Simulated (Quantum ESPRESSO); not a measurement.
Quantum ESPRESSO run on CrAgSe2 (R3m, 4 atoms in the cell): self-consistent single point

Method: PBEsol, GBRV 1.5 ultrasoft (PBESOL) pseudopotentials (plane waves; Quantum ESPRESSO).

This input was run:

```fortran
&control
   calculation = 'scf'
   prefix = 'cragse2'
   outdir = './tmp/'
   pseudo_dir = './'
   tprnfor = .true.
   tstress = .true.
/
&system
   ibrav = 0
   nat = 4
   ntyp = 3
   ecutwfc = 50
   ecutrho = 400
   occupations = 'smearing'
   smearing = 'gauss'
   degauss = 0.0036749
   nspin = 2
   starting_magnetization(1) = 0.214
/
&electrons
   conv_thr = 1.0d-9
   mixing_beta = 0.3
/
ATOMIC_SPECIES
Cr    51.9961  cr_pbesol_v1.5.uspp.F.UPF
Ag   107.8682  ag_pbesol_v1.4.uspp.F.UPF
Se    78.9710  se_pbesol_v1.uspp.F.UPF
ATOMIC_POSITIONS crystal
Cr    0.000120000    0.000120000    0.000120000
Ag    0.849177000    0.849177000    0.849177000
Se    0.729107000    0.729107000    0.729107000
Se    0.265800000    0.265800000    0.265800000
K_POINTS automatic
4 4 4  0 0 0
CELL_PARAMETERS angstrom
   1.867539952     1.078224694     7.017453000
  -1.867539952     1.078224694     7.017453000
   0.000000000    -2.156449388     7.017453000
```

Output (repeated stretches shortened):

```
     Message from routine setup:
     using ibrav=0 with symmetry is DISCOURAGED, use correct ibrav instead
     G-vector sticks info
     --------------------
     sticks:   dense  smooth     PW     G-vecs:    dense   smooth      PW
     Sum        3023    1503    461                77359    27299    4683

     bravais-lattice index     =            0
     lattice parameter (alat)  =      13.8731  a.u.
     unit-cell volume          =     572.1456 (a.u.)^3
     number of atoms/cell      =            4
     number of atomic types    =            3
     number of electrons       =        45.00
     number of Kohn-Sham states=           28
     kinetic-energy cutoff     =      50.0000  Ry
     charge density cutoff     =     400.0000  Ry
     scf convergence threshold =      1.0E-09
     mixing beta               =       0.3000
     number of iterations used =            8  plain     mixing
     Exchange-correlation= SLA  PW   PSX  PSC
                           (   1   4  10   8   0   0   0)

     crystal axes: (cart. coord. in units of alat)
               a(1) = (   0.254388   0.146871   0.955885 )
               a(2) = (  -0.254388   0.146871   0.955885 )
               a(3) = (   0.000000  -0.293742   0.955885 )

     reciprocal axes: (cart. coord. in units 2 pi/alat)
               b(1) = (  1.965504  1.134784  0.348717 )
               b(2) = ( -1.965504  1.134784  0.348717 )
               b(3) = (  0.000000 -2.269569  0.348717 )

     ./cr_pbesol_v1.5.uspp.F.UPF
     Pseudo is Ultrasoft + core correction, Zval = 14.0
     Using radial grid of  857 points,  6 beta functions with:
     Q(r) pseudized with  8 coefficients,  rinner =    0.950   0.950   0.950
                                                       0.950   0.950

     ./ag_pbesol_v1.4.uspp.F.UPF
     Pseudo is Ultrasoft + core correction, Zval = 19.0
     Using radial grid of  887 points,  6 beta functions with:
   [... lines left out ...]

     Starting magnetic structure
     atomic species   magnetization
     Cr              0.214
     Ag              0.000
     Se              0.000

      6 Sym. Ops. (no inversion) found

   Cartesian axes

     site n.     atom                  positions (alat units)
         1        Cr     tau(   1) = (   0.0000000   0.0000000   0.0003441  )
         2        Ag     tau(   2) = (   0.0000000   0.0000000   2.4351464  )
         3        Se     tau(   3) = (   0.0000000   0.0000000   2.0908271  )
         4        Se     tau(   4) = (   0.0000000   0.0000000   0.7622226  )

     number of k points=    13  Gaussian smearing, width (Ry)=  0.0037
                       cart. coord. in units 2pi/alat
        k(    1) = (   0.0000000   0.0000000   0.0000000), wk =   0.0156250
        k(    2) = (   0.0000000  -0.5673922   0.0871793), wk =   0.0937500
        k(    3) = (   0.0000000   1.1347845  -0.1743585), wk =   0.0468750
   [... 10 lines left out ...]

     Dense  grid:    77359 G-vectors     FFT dimensions: (  90,  90,  90)

     Smooth grid:    27299 G-vectors     FFT dimensions: (  64,  64,  64)

     Initial potential from superposition of free atoms

     starting charge      43.4998, renormalised to      45.0000

     negative rho (up, down):  5.551E-04 3.571E-04
     Self-consistent Calculation

     iteration #  1     ecut=    50.00 Ry     beta= 0.30
     Davidson diagonalization with overlap
     ethr =  1.00E-02,  avg # of iterations =  4.3

     negative rho (up, down):  3.471E-05 2.334E-05

     total energy              =    -530.39794549 Ry
     estimated scf accuracy    <      60.89819152 Ry

     total magnetization       =     0.35 Bohr mag/cell
     absolute magnetization    =     0.65 Bohr mag/cell

     iteration #  2     ecut=    50.00 Ry     beta= 0.30
     Davidson diagonalization with overlap
     ethr =  1.00E-02,  avg # of iterations =  4.4

     negative rho (up, down):  8.807E-05 1.066E-04

     total energy              =    -555.39944105 Ry
     estimated scf accuracy    <     101.41992241 Ry

     total magnetization       =     0.12 Bohr mag/cell
     absolute magnetization    =     0.18 Bohr mag/cell

     iteration #  3     ecut=    50.00 Ry     beta= 0.30
     Davidson diagonalization with overlap
     ethr =  1.00E-02,  avg # of iterations =  3.7

   [... lines left out ...]
     absolute magnetization    =     0.12 Bohr mag/cell

   [... 17 blocks of this kind left out ...]

     iteration # 21     ecut=    50.00 Ry     beta= 0.30
     Davidson diagonalization with overlap
     ethr =  1.93E-11,  avg # of iterations =  3.5

     negative rho (up, down):  0.000E+00 3.585E-03

     total energy              =    -557.63340326 Ry
     estimated scf accuracy    <          1.6E-09 Ry

     total magnetization       =     3.00 Bohr mag/cell
     absolute magnetization    =     3.50 Bohr mag/cell

     iteration # 22     ecut=    50.00 Ry     beta= 0.30
     Davidson diagonalization with overlap
     ethr =  3.55E-12,  avg # of iterations =  2.6

     negative rho (up, down):  0.000E+00 3.585E-03

     Magnetic moment per site  (integrated on atomic sphere of radius R)
     atom   1 (R=0.142)  charge= 12.1025  magn=  2.8559
     atom   2 (R=0.142)  charge= 16.8434  magn= -0.0071
     atom   3 (R=0.142)  charge=  3.8181  magn= -0.1027
     atom   4 (R=0.142)  charge=  3.8082  magn= -0.0633
     End of self-consistent calculation

 ------ SPIN UP ------------

          k = 0.0000 0.0000 0.0000 (  3407 PWs)   bands (ev):

   -82.1747 -63.5248 -45.7410 -45.6706 -45.6706 -34.9953 -34.9720 -34.9720
    -4.9659  -3.6745   3.1407   4.5670   4.9501   4.9501   5.3346   5.3346
     5.9076   5.9076   7.6660   7.6660   7.8718   8.2118   9.1105   9.1105
    10.5197  11.0933  11.0933  13.8790

          k = 0.0000-0.5674 0.0872 (  3418 PWs)   bands (ev):

   -82.1746 -63.5244 -45.7408 -45.6727 -45.6711 -34.9943 -34.9784 -34.9736
    -4.4649  -3.5310   3.6943   4.3705   4.5964   4.8843   5.0999   5.4745
     5.4891   6.1111   6.3349   7.2918   7.7021   8.2387   8.6026   8.8926
     9.6877  10.7426  12.4520  14.4370

   [... 11 blocks of this kind left out ...]

 ------ SPIN DOWN ----------

          k = 0.0000 0.0000 0.0000 (  3407 PWs)   bands (ev):

   -82.1836 -60.3671 -45.7455 -45.6818 -45.6818 -31.9108 -31.8558 -31.8558
    -4.9512  -3.7440   3.3646   4.5908   4.9734   4.9734   5.3381   5.3381
     6.7369   6.7369   8.1176   9.0821   9.0821  10.1911  10.4149  10.4149
    11.1164  12.3948  12.3948  14.2064

          k = 0.0000-0.5674 0.0872 (  3418 PWs)   bands (ev):

   -82.1835 -60.3666 -45.7453 -45.6838 -45.6823 -31.9094 -31.8639 -31.8577
    -4.4707  -3.5978   3.8889   4.4472   4.7562   4.9061   5.2066   5.4829
     5.6568   6.6658   6.8221   8.1487   8.5258  10.2415  10.6726  11.1265
    11.3966  12.0060  12.8917  14.8320

   [... 11 blocks of this kind left out ...]

     the Fermi energy is     9.2525 ev

!    total energy              =    -557.63340326 Ry
     estimated scf accuracy    <          2.0E-10 Ry
     smearing contrib. (-TS)   =      -0.00000002 Ry
     internal energy E=F+TS    =    -557.63340324 Ry

     The total energy is F=E-TS. E is the sum of the following terms:
     one-electron contribution =    -311.39101169 Ry
     hartree contribution      =     170.43805586 Ry
     xc contribution           =    -109.86142332 Ry
     ewald contribution        =    -306.81902410 Ry

     total magnetization       =     3.00 Bohr mag/cell
     absolute magnetization    =     3.50 Bohr mag/cell

     convergence has been achieved in  22 iterations

     negative rho (up, down):  0.000E+00 3.585E-03

     Forces acting on atoms (cartesian axes, Ry/au):

     atom    1 type  1   force =     0.00000000    0.00000000   -0.00152267
     atom    2 type  2   force =     0.00000000    0.00000000    0.00495614
     atom    3 type  3   force =     0.00000000    0.00000000   -0.00827990
     atom    4 type  3   force =     0.00000000    0.00000000    0.00484643

     Total force =     0.010905     Total SCF correction =     0.000017

     negative rho (up, down):  0.000E+00 3.585E-03
          total   stress  (Ry/bohr**3)                   (kbar)     P=      -33.35
  -0.00019173   0.00000000   0.00000000          -28.20        0.00        0.00
   0.00000000  -0.00019173  -0.00000000            0.00      -28.20       -0.00
   0.00000000   0.00000000  -0.00029676            0.00        0.00      -43.65

   JOB DONE.
```

The run converged in 22 iterations.

The starting cell comes from a database of computed structures (which also holds hypothetical and non-ambient phases and stackings), without a prior relaxation at this level. With one magnetic atom in the cell only a parallel order is possible. With a pressure of about -3 GPa the cell is away from its equilibrium volume at this level.

Cost on one core of a shared machine: roughly 7 min.
